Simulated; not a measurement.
System: ZrAl3 (I4/mmm, No. 139). Method: PBE (plane waves, PAW).

Settings: plane-wave cutoff 500 eV, scalar-relativistic PAW data made under PBE.

Computed at the level's own relaxed cell.

Give the computed volume per atom, lattice parameter a and lattice parameter c.


* **volume per atom**: 17.47 Å³/atom
* **lattice parameter a**: 4.017 Å
* **lattice parameter c**: 17.319 Å

The computed numbers hold no vibrational or temperature effects.

The result took roughly 6 core-minutes.
